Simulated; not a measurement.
Worked example: self-consistent single point of YMg₆Ti (P1, 8 atoms in the cell) in the unnamed code.

Level of theory: PBEsol, PAW files made with PBE (plane waves; the unnamed code).

```xyz
8
Lattice="5.1265 0.0000 0.0000 0.0000 3.2634 5.6550 0.0000 -3.2634 5.6550" Properties=species:S:1:pos:R:3 pbc="T T T"
Y      0.1181     0.0064     9.3400
Mg     0.0051    -1.5006     6.6399
Mg    -0.0651     1.5647     6.5314
Mg     0.0486     0.0140     3.8517
Mg     2.4513    -1.6940     4.7885
Mg     2.5512     1.5778     4.7120
Mg     2.5876     0.0084     1.8650
Ti     2.5562     0.0233     7.5112
```
Moments meant for the start (each program seeds them in its own way; μB, in the order of the atoms Y Mg Mg Mg Mg Mg Mg Ti): 0.0 0.0 0.0 0.0 0.0 0.0 0.0 1.0.

Reference input (self-consistent single point, DFT, PBEsol, plane waves, PAW files made with PBE): basis.ecutwfc = 420 eV; kpoints.mp_grid.grid = 4 3 3; hamiltonian.xc = pbesol; hamiltonian.pseudopotentials = {kind: paw} (the program's default PAW files); magnetization.spin_polarized = true; scf.occupations.method = fermi_dirac; scf.occupations.width = 0.1 eV. This run's input differs from it in these lines:

Unnamed-code input:
```diff
@@ -25,3 +25,3 @@
 scf:
-  occupations: { method: fermi_dirac, width: 0.1 eV }
+  occupations: { method: gaussian, width: 0.2 eV }
 output:
```

The program printed (abridged):

```
SCF iter   1: F=—  HF=-17741.216608 eV  |F-HF|=—  |Δ(HF+E_count)|=         —  Δρ=1.50e-2 (↑1.50e-2 ↓1.19e-2)  dr2=5.36e0  dr2_m=5.60e-2  M=0.938 μB ∫|m|=1.005 μB  β_m=0.30  ethr=3.10e-3  ⟨swp⟩=6.5  Hψ=7813  notcnv=0
Mixer restart at iter 1: flushing history
all-band conjugate gradients solve this SCF's bands
preconditioner: auto → Kerker (q_TF=auto, 2.378 Å⁻¹)
spin=Collinear: Kerker preconditioning applied to the charge; magnetization (m = ρ↑ − ρ↓) channel mixes plain (no charge-response kernel on spin).
   [... lines left out ...]
SCF iter  13: F=—  HF=-17740.286481 eV  |F-HF|=—  |Δ(HF+E_count)|=   1.76e-8  Δρ=3.29e-6 (↑3.29e-6 ↓8.80e-7)  dr2=7.71e-8  dr2_m=2.76e-9  M=2.075 μB ∫|m|=2.216 μB  β_m=0.99  ethr=1.45e-11  ⟨swp⟩=9.6  Hψ=6387  notcnv=0
SCF iter  14: F=-17740.286481 eV  HF=-17740.286481 eV  |F-HF|=9.53e-10  |Δ(HF+E_count)|=   4.34e-9  Δρ=4.29e-7 (↑4.29e-7 ↓1.20e-7)  dr2=1.09e-9  dr2_m=7.90e-11  M=2.075 μB ∫|m|=2.216 μB  ethr=1.45e-11  ⟨swp⟩=3.0  Hψ=4273  notcnv=0
SCF 1 converged in 14 iterations: F = -17740.286481 eV  dr2 = 1.09e-9
Magnetization: 2.0749 μB (42.5374 up, 40.4626 down)
Absolute magnetization: 2.2154 μB (∫|ρ↑−ρ↓|, with the PAW one-centre terms)
Spin contamination: 0.1281 ħ² per cell (⟨S²⟩ above its minimum at these occupations)
Per-site moments (μB) at R_I (Å): [(0.14032201986437046, 1.244653696533642), (0.015336565943729603, 1.2655557965300355), (0.014222018283293114, 1.2655557965300355), (0.004147742462628703, 1.2679422959460784), (0.00996627015495579, [...]
Free energy (F): -17740.286481 eV
Internal energy: -17740.142972 eV  (E = F + TS)
E sigma→0 (E₀):  -17740.214727 eV
Entropy (-TS):   -0.143509 eV (-17.939 meV/atom)
Fermi energy:    6.701281 eV
--- Forces (eV/Å), atoms counted from 1 ---
  atom   1  Y     -0.87972880     0.03575157     0.02077974
   [... lines left out ...]
  atom   8  Ti     0.11809933    -0.03445105     0.11129923
--- Stress (GPa, compression-positive) ---
       -0.819722       0.225759       0.356564
        0.225759      -1.211180       0.324348
        0.356564       0.324348      -0.968126
  P = ⅓ Tr σ = -0.9997 GPa (-9.997 kbar)
  The stress holds the Pulay correction. Without it, at fixed plane waves, as pw.x and ABINIT print it: P = -1.0061 GPa
```

The run converged in 14 iterations. Against the reference run the free energy goes up by 5.7 meV/atom, the pressure stays at -1.00 GPa, the largest force hardly changes (0.878 to 0.881 eV/Å) and the size of the net moment hardly changes (0.25 to 0.26 μB/atom).

The starting cell comes from a database of computed structures (which also holds hypothetical and non-ambient phases and stackings), without a prior relaxation at this level. Its atoms were displaced at random from the sites of space group no. 38. With one magnetic atom in the cell only a parallel order is possible. The unnamed code's pressure includes its estimate of the finite-basis (Pulay) stress.

Cost on one core of a shared machine: roughly 40 s.
